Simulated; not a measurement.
# Co2C: response to strain

Consider Co₂C (space group Pnnm, No. 58; non-magnetic).

```yaml
crystal:
  lattice:
    - [4.30061, 0.00000, 0.00000]
    - [0.00000, 4.31394, 0.00000]
    - [0.00000, 0.00000, 2.84021]
  atoms:
    - { symbol: Co, position: [0.35289, 0.25613, 0.00000] }
    - { symbol: Co, position: [0.64711, 0.74387, 0.00000] }
    - { symbol: Co, position: [0.14711, 0.75613, 0.50000] }
    - { symbol: Co, position: [0.85289, 0.24387, 0.50000] }
    - { symbol: C, position: [0.00000, 0.00000, 0.00000] }
    - { symbol: C, position: [0.50000, 0.50000, 0.50000] }
```

Cartesian axes are those of the cell as printed.

Strains are applied to the cell and any free atomic positions relax; under biaxial strain the out-of-plane vector relaxes too.

Computed with PBEsol (PAW; 420 eV plane waves; no spin-orbit coupling), earlier PAW set.

Notes on the quantities. pressure: mean of the normal stresses, compression positive.

```json
[
 {"case": "base", "pressure": "0.0 GPa", "shortest interatomic distance": "1.877 Å"},
 {"case": "biaxial strain −4.85 %, plane normal [001], relaxed out of plane", "pressure": "___", "shortest interatomic distance": "___"},
 {"case": "biaxial strain +1.54 %, plane normal [001], relaxed out of plane", "pressure": "-4.3 GPa", "shortest interatomic distance": "1.875 Å"},
 {"case": "uniaxial strain ε_zz = +2.23 %", "pressure": "-6.2 GPa", "shortest interatomic distance": "1.880 Å"},
 {"case": "uniaxial strain ε_zz = +2.59 %", "pressure": "-7.1 GPa", "shortest interatomic distance": "1.880 Å"}
]
```

Fill in the withheld entries from the trend.


- biaxial strain −4.85 %, plane normal [001], relaxed out of plane, pressure: 17.6 GPa
- biaxial strain −4.85 %, plane normal [001], relaxed out of plane, shortest interatomic distance: 1.800 Å

Without a gap, meshes like the base's 11×11×16 leave anisotropic stresses uncertain by several tenths of a GPa, and small strain energies with them. No phonon test of stability was made. Starting moments died away, wholly or in part, for the base; another magnetic solution may exist. The final runs are not spin-polarised.
